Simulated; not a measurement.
```
CELL_PARAMETERS angstrom
     10.50860    -0.00063    -0.89038
      0.00005     4.88620    -0.00186
      0.48539    -0.00294     5.77719
ATOMIC_POSITIONS crystal
  Sn 0.12396 0.50050 0.66935
  Hf 0.62406 0.49722 0.67861
  Hf 0.37717 0.49422 0.32056
  Sn 0.87405 0.50626 0.33161
  Hf 0.37278 0.99399 0.82057
  Sn 0.87591 0.00610 0.83159
  Hf 0.12599 0.99744 0.17862
  Sn 0.62609 0.00062 0.16933
  O  0.04158 0.22509 0.89146
  O  0.53673 0.22655 0.89563
  O  0.46206 0.77163 0.10927
  O  0.96021 0.77632 0.10636
  O  0.46069 0.71771 0.60853
  O  0.96202 0.73753 0.60395
  O  0.03977 0.28270 0.38800
  O  0.53818 0.26437 0.39659
  O  0.21183 0.76417 0.89684
  O  0.71022 0.78261 0.88810
  O  0.28930 0.21778 0.10839
  O  0.78796 0.23763 0.10383
  O  0.28796 0.27156 0.60917
  O  0.78979 0.27622 0.60624
  O  0.21326 0.72664 0.39582
  O  0.70844 0.72517 0.39156
```

These are PBE (plane waves to 420 eV, PAW) values and carry that method's errors. No spin–orbit coupling. Its k-point mesh 2×4×4, Fermi–Dirac width 0.01 eV.

Give the composition and order of this alloy cell, and its volume, bond lengths and gap.

A 24-atom cell of (Hf,Sn)O2 started in the monoclinic (baddeleyite) structure, site fractions Hf 0.500, Sn 0.500, short-range order 0.00 among the nearest mixed sites of the first mixed sublattice (0 is random, a negative value favours unlike neighbours), space group P1 at the end, its cell sheared by up to 10° against the end member's.
| Property | Value |
|---|---|
| volume per atom | 12.45 Å³ |
| O–Sn bonds (within 1.22 times the sum of covalent radii) | 2.099 Å on average, from 2.056 to 2.152 (24) |
| Hf–O bonds (within 1.22 times the sum of covalent radii) | 2.110 Å on average, from 2.035 to 2.208 (24) |
| check of the structure type | not passed: over a tenth of the atoms count other neighbours than the ideal type within 1.2 times their shortest bond (scaled by covalent radii), so no mixing enthalpy is given |
| PBE gap over the mesh and listed points off it | 2.58 eV |
